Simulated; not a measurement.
The parent structure is V in the bcc (W type) structure (space group Im-3m, No. 229; a = 2.997 Å). Axes: x, y, z lie along the cube axes.

Method: PBE (PAW; 420 eV plane waves; no SOC).

Base values:

The shortest interatomic distance is 2.596 Å.

Modification: a free-standing slab of 5 layers (5 atoms, 1 a layer) is cut normal to [110], with 15 Å of vacuum and the in-plane cell held at bulk.

Q: How does this affect the change of the spacing d12 from its bulk value of 2.119 Å?

A: The change of the spacing d12 from its bulk value of 2.119 Å amounts to -5.8 %.

Q: Predict the new excess energy per area of both faces.

A: The excess energy per area of both faces (slab less bulk energy over the cell's area: twice a surface energy) amounts to 4.8 J/m² (uncertain by up to 0.1 J/m²).

Q: Predict the new change of the spacing d23 from its bulk value of 2.119 Å.

A: The change of the spacing d23 from its bulk value of 2.119 Å is -0.4 %.

Q: What happens to the shortest interatomic distance?

A: The shortest interatomic distance shrinks by 0.100 Å, from 2.596 Å to 2.496 Å.

Slab and bulk use different k-meshes, which limits the precision of the excess energy. No phonon test of stability was made. Starting moments died away, wholly or in part, for the base; another magnetic solution may exist. The final runs are not spin-polarised.
